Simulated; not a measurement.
## Defect calculation: Zn_Al in spinel MgAl2O4

These are PBE, PAW (plane waves to 420 eV) values and carry that method's errors. The supercell holds 56 host sites (1×1×1 repeats of the unit cell), with a 2×2×2 Γ-centred k-point sampling for the final energies. Site at the start: the Al site. Energies of charged states are corrected for periodic images (point charge plus alignment at distant sites). Dielectric constants: PBE linear response of the host. A cell of this size leaves errors of a few tenths of an eV.  Spin–orbit coupling is left out. Each state is the lowest found from its start. Zn²⁺ on an Al³⁺ site is an acceptor, so charges 0 and +1 hold one and two holes. PBE tends to spread such holes over many oxygens and can miss localised, less symmetric states.

| charge | moment (μB) | point group | largest move off a lattice site (Å) | image correction with alignment (eV) | above the lowest spin state (eV) |
|---|---|---|---|---|---|
| +1 | 2.0 | D3d | 0.09 | 0.30 | 0.00 |
| +1† | not spin-polarised | – | 0.11 | 0.26 | 0.12 |
| 0† | 1.0 | – | 0.13 | 0.00 | 0.00 |
| −1 | not spin-polarised | D3d | 0.17 | 0.17 | 0.00 |

† Not settled in this cell, so no level is given: charge 0 and the unpolarised state of charge +1: a level filled in part.

Point groups are those of the whole cell at tolerances of 0.03 and 0.1 Å ("near" where only the looser one holds); none is given for unsettled states.

Flagged in the runs: a doubtful potential alignment, a host whose relaxation on this sampling wasn't shown to rest.

All states together cost around 30 core-minutes (rough).
